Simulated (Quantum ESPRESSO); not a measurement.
Input and output of a self-consistent single point for CaPt2 (Fd-3m, 6 atoms in the cell) (Quantum ESPRESSO)

Method: LDA (PZ), GBRV 1.5 ultrasoft (LDA) pseudopotentials (plane waves; Quantum ESPRESSO).

The input file:

```fortran
&CONTROL
  calculation = 'scf'
  prefix = 'capt2'
  outdir = './tmp/'
  pseudo_dir = './'
  tprnfor = .true.
  tstress = .true.
/
&SYSTEM
  ibrav = 2
  A = 7.6226660000
  nat = 6
  ntyp = 2
  ecutwfc = 40
  ecutrho = 320
  occupations = 'smearing'
  smearing = 'gauss'
  degauss = 0.0073499
/
&ELECTRONS
  conv_thr = 1.0e-11
/
ATOMIC_SPECIES
Ca    40.0780  ca_lda_v1.uspp.F.UPF
Pt   195.0840  pt_lda_v1.4.uspp.F.UPF
ATOMIC_POSITIONS {crystal}
Ca    0.0000000000    0.0000000000    0.0000000000
Ca    0.2500000000    0.2500000000    0.2500000000
Pt    0.1250000000    0.6250000000    0.6250000000
Pt    0.6250000000    0.6250000000    0.1250000000
Pt    0.6250000000    0.1250000000    0.6250000000
Pt    0.6250000000    0.6250000000    0.6250000000
K_POINTS {automatic}
4 4 4  0 0 0
```

Output (repeated stretches shortened):

```
     G-vector sticks info
     --------------------
     sticks:   dense  smooth     PW     G-vecs:    dense   smooth      PW
     Sum        2275    1147    337                72017    25605    3943

     bravais-lattice index     =            2
     lattice parameter (alat)  =      14.4048  a.u.
     unit-cell volume          =     747.2351 (a.u.)^3
     number of atoms/cell      =            6
     number of atomic types    =            2
     number of electrons       =        84.00
     number of Kohn-Sham states=           50
     kinetic-energy cutoff     =      40.0000  Ry
     charge density cutoff     =     320.0000  Ry
     scf convergence threshold =      1.0E-11
     mixing beta               =       0.7000
     number of iterations used =            8  plain     mixing
     Exchange-correlation=  SLA  PZ   NOGX NOGC
                           (   1   1   0   0   0   0   0)

     crystal axes: (cart. coord. in units of alat)
               a(1) = (  -0.500000   0.000000   0.500000 )
               a(2) = (   0.000000   0.500000   0.500000 )
               a(3) = (  -0.500000   0.500000   0.000000 )

     reciprocal axes: (cart. coord. in units 2 pi/alat)
               b(1) = ( -1.000000 -1.000000  1.000000 )
               b(2) = (  1.000000  1.000000  1.000000 )
               b(3) = ( -1.000000  1.000000 -1.000000 )

     ./ca_lda_v1.uspp.F.UPF
     Pseudo is Ultrasoft + core correction, Zval = 10.0
     Using radial grid of  845 points,  6 beta functions with:
     Q(r) pseudized with  8 coefficients,  rinner =    1.500   1.500   1.500
                                                       1.500   1.500

     ./pt_lda_v1.4.uspp.F.UPF
     Pseudo is Ultrasoft + core correction, Zval = 16.0
     Using radial grid of  985 points,  6 beta functions with:
     Q(r) pseudized with  8 coefficients,  rinner =    1.300   1.300   1.300
                                                       1.300   1.300

     atomic species   valence    mass     pseudopotential
     Ca               10.00    40.07800     Ca( 1.00)
     Pt               16.00   195.08400     Pt( 1.00)

     48 Sym. Ops., with inversion, found (24 have fractional translation)

   Cartesian axes

     site n.     atom                  positions (alat units)
         1        Ca     tau(   1) = (   0.0000000   0.0000000   0.0000000  )
         2        Ca     tau(   2) = (  -0.2500000   0.2500000   0.2500000  )
         3        Pt     tau(   3) = (  -0.3750000   0.6250000   0.3750000  )
         4        Pt     tau(   4) = (  -0.3750000   0.3750000   0.6250000  )
         5        Pt     tau(   5) = (  -0.6250000   0.3750000   0.3750000  )
         6        Pt     tau(   6) = (  -0.6250000   0.6250000   0.6250000  )

     number of k points=     8  Gaussian smearing, width (Ry)=  0.0073
                       cart. coord. in units 2pi/alat
        k(    1) = (   0.0000000   0.0000000   0.0000000), wk =   0.0312500
        k(    2) = (  -0.2500000   0.2500000  -0.2500000), wk =   0.2500000
        k(    3) = (   0.5000000  -0.5000000   0.5000000), wk =   0.1250000
   [... 5 lines left out ...]

     Dense  grid:    72017 G-vectors     FFT dimensions: (  60,  60,  60)

     Smooth grid:    25605 G-vectors     FFT dimensions: (  48,  48,  48)

     Initial potential from superposition of free atoms

     starting charge      81.9905, renormalised to      84.0000

     negative rho (up, down):  7.368E-01 0.000E+00

     Self-consistent Calculation

     iteration #  1     ecut=    40.00 Ry     beta= 0.70
     Davidson diagonalization with overlap
     ethr =  1.00E-02,  avg # of iterations =  2.0

     negative rho (up, down):  6.482E-01 0.000E+00

     total energy              =    -987.15093154 Ry
     estimated scf accuracy    <       9.74578712 Ry

     iteration #  2     ecut=    40.00 Ry     beta= 0.70
     Davidson diagonalization with overlap
     ethr =  1.00E-02,  avg # of iterations =  3.9

     negative rho (up, down):  6.870E-01 0.000E+00

     total energy              =    -992.27821864 Ry
     estimated scf accuracy    <      17.75138688 Ry

     iteration #  3     ecut=    40.00 Ry     beta= 0.70
     Davidson diagonalization with overlap
     ethr =  1.00E-02,  avg # of iterations =  2.0

     negative rho (up, down):  6.840E-01 0.000E+00

     total energy              =    -993.58867032 Ry
     estimated scf accuracy    <       1.73463630 Ry

   [... 9 blocks of this kind left out ...]

     iteration # 13     ecut=    40.00 Ry     beta= 0.70
     Davidson diagonalization with overlap
     ethr =  5.34E-13,  avg # of iterations =  2.2

     negative rho (up, down):  6.785E-01 0.000E+00

     total energy              =    -993.46563194 Ry
     estimated scf accuracy    <          1.3E-11 Ry

     iteration # 14     ecut=    40.00 Ry     beta= 0.70
     Davidson diagonalization with overlap
     ethr =  1.00E-13,  avg # of iterations =  1.1

     negative rho (up, down):  6.785E-01 0.000E+00

     End of self-consistent calculation

          k = 0.0000 0.0000 0.0000 (  3143 PWs)   bands (ev):

   -37.0450 -36.7149 -36.7149 -36.7149 -36.5875 -36.5875 -36.4275 -36.4275
   -36.4275 -36.4036 -36.4036 -36.4036 -24.2888 -24.2038  -5.6682  -5.6682
    -5.6682  -5.4549  -5.4549  -5.4549   7.1738   9.7966  10.1116  10.1116
    10.1116  11.2591  11.2591  11.6136  11.6136  11.6136  14.3814  14.3814
    14.3814  14.4566  14.4566  14.4566  14.5834  14.5834  16.3849  16.3849
    16.3849  16.4708  16.4708  16.7962  16.8117  16.8117  16.8117  19.1161
    19.1161  19.1161

          k =-0.2500 0.2500-0.2500 (  3203 PWs)   bands (ev):

   -36.9987 -36.7096 -36.6963 -36.6963 -36.5742 -36.5742 -36.4827 -36.4479
   -36.4479 -36.4164 -36.4164 -36.4037 -24.2794 -24.2128  -5.6777  -5.6777
    -5.6670  -5.4637  -5.4440  -5.4440   7.7186  10.1853  10.3343  10.4086
    10.4086  11.4570  11.4722  11.4722  11.8832  11.8832  13.4982  13.7694
    13.7694  14.0229  14.0229  14.3868  14.4173  14.4954  14.4954  15.1290
    15.1290  16.6876  16.8111  17.0929  17.0929  17.9229  17.9229  18.8333
    18.8333  19.7989

   [... 6 blocks of this kind left out ...]

     the Fermi energy is    15.9812 ev

!    total energy              =    -993.46563194 Ry
     estimated scf accuracy    <          6.0E-13 Ry
     smearing contrib. (-TS)   =      -0.00098186 Ry
     internal energy E=F+TS    =    -993.46465009 Ry

     The total energy is F=E-TS. E is the sum of the following terms:
     one-electron contribution =    -245.34668736 Ry
     hartree contribution      =     175.83284187 Ry
     xc contribution           =    -250.80621336 Ry
     ewald contribution        =    -673.14459124 Ry

     convergence has been achieved in  14 iterations

     negative rho (up, down):  6.785E-01 0.000E+00

     Forces acting on atoms (cartesian axes, Ry/au):

     atom    1 type  1   force =     0.00000000    0.00000000   -0.00000000
   [... zero for the other atoms too ...]

     Total force =     0.000000     Total SCF correction =     0.000000

     negative rho (up, down):  6.785E-01 0.000E+00
          total   stress  (Ry/bohr**3)                   (kbar)     P=      -60.01
  -0.00040797   0.00000000   0.00000000          -60.01        0.00        0.00
  -0.00000000  -0.00040797   0.00000000           -0.00      -60.01        0.00
   0.00000000   0.00000000  -0.00040797            0.00        0.00      -60.01

   JOB DONE.
```

The run converged in 14 iterations.

The starting cell comes from a database of computed structures (which also holds hypothetical and non-ambient phases and stackings), without a prior relaxation at this level. Its lattice was rescaled by up to half a per cent. Spin polarisation is off. With a pressure of about -6 GPa the cell is away from its equilibrium volume at this level.

Cost on one core of a shared machine: roughly 70 s.
